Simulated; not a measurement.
AlN-ML on AlN-ML on AlN-ML on AlN-ML on AlN-ML on AlN-ML (facing Al atop Al and N atop N, which symmetry holds and which is mostly a maximum against sliding; AlN-ML a predicted or substrate-bound sheet, here free), space group P3m1.

```yaml
crystal:
  lattice:
    - [3.12142, 0.00000, 0.00000]
    - [-1.56071, 2.70323, 0.00000]
    - [0.00000, 0.00000, 34.75000]
  atoms:
    - { symbol: Al, position: [0.33333, 0.66667, 0.22039] }
    - { symbol: N, position: [0.66667, 0.33333, 0.22019] }
    - { symbol: Al, position: [0.33333, 0.66667, 0.33244] }
    - { symbol: N, position: [0.66667, 0.33333, 0.33245] }
    - { symbol: Al, position: [0.33333, 0.66667, 0.44416] }
    - { symbol: N, position: [0.66667, 0.33333, 0.44415] }
    - { symbol: Al, position: [0.33333, 0.66667, 0.55566] }
    - { symbol: N, position: [0.66667, 0.33333, 0.55568] }
    - { symbol: Al, position: [0.33333, 0.66667, 0.66745] }
    - { symbol: N, position: [0.66667, 0.33333, 0.66744] }
    - { symbol: Al, position: [0.33333, 0.66667, 0.77990] }
    - { symbol: N, position: [0.66667, 0.33333, 0.78009] }
```

The numbers are results of PBE+D3(BJ) (plane waves to 420 eV, PAW), not measurements. Spin–orbit coupling is left out; PBE gaps are too small against experiment. Its k-point mesh 12×12×1, Fermi–Dirac width 0.01 eV. A dipole correction is on.

Problem. List the levels next to the gap at Γ (the cell is 1×1 in the plane, so no other k-points fold onto it), from the top of the valence band (the table ends after a fixed count of bands, which can cut a degenerate set).

Solution. 
```csv
band,E − E_v (eV)
v4,-1.013
v3,-1.013
v2,-1.012
v1,-1.012
c1,1.755
c2,2.163
c3,2.730
c4,3.378
```
